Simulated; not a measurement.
# A computed series for BeTe: response to strain

The parent structure is BeTe in the zinc blende structure (space group F-43m, No. 216).

```
BeTe
1.0
    0.00000     2.77712     2.77712
    2.77712     0.00000     2.77712
    2.77712     2.77712     0.00000
Be Te
1 1
Direct
  0.00000   0.00000   0.00000
  0.25000   0.25000   0.25000
```

Cartesian axes are those of the cell as printed.

Strains are applied to the cell and any free atomic positions relax; under biaxial strain the out-of-plane vector relaxes too.

The values are results of plane-wave PAW DFT at the LDA level (unnamed code 420 eV), no SOC, not measurements.

Candidates:
(a) biaxial strain −1.00 %, plane normal [001], relaxed out of plane
(b) biaxial strain −0.50 %, plane normal [001], relaxed out of plane
(c) biaxial strain −2.00 %, plane normal [001], relaxed out of plane
(d) biaxial strain +0.50 %, plane normal [001], relaxed out of plane
(e) biaxial strain +2.00 %, plane normal [001], relaxed out of plane

Notes on the quantities. in-plane stress: mean in-plane stress (compression positive).

**Question.** Order them by in-plane stress, lowest first.

**Answer.** (e) biaxial strain +2.00 %, plane normal [001], relaxed out of plane (-2.1 GPa), (d) biaxial strain +0.50 %, plane normal [001], relaxed out of plane (-0.6 GPa), (b) biaxial strain −0.50 %, plane normal [001], relaxed out of plane (+0.6 GPa), (a) biaxial strain −1.00 %, plane normal [001], relaxed out of plane (+1.2 GPa), (c) biaxial strain −2.00 %, plane normal [001], relaxed out of plane (+2.5 GPa)

Whether these cells are dynamically stable was not tested.
